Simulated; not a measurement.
# CsCl-type ZrRu

Calculation: r²SCAN (plane waves, PAW).

Numerical settings: plane-wave cutoff 500 eV, 18×18×18 k mesh, Fermi–Dirac smearing 0.1 eV, no spin polarisation, scalar-relativistic PAW data made under PBE.

Cell (relaxed at this level):

```
RuZr
1.0
    3.25951     0.00000     0.00000
    0.00000     3.25951     0.00000
    0.00000     0.00000     3.25951
Zr Ru
1 1
Direct
  0.00000   0.00000   0.00000
  0.50000   0.50000   0.50000
```

- band gap: zero (no gap)

Spin–orbit coupling is not included.

It cost around 90 core-seconds (rough) of CPU time.

The program is a code for electronic structure.
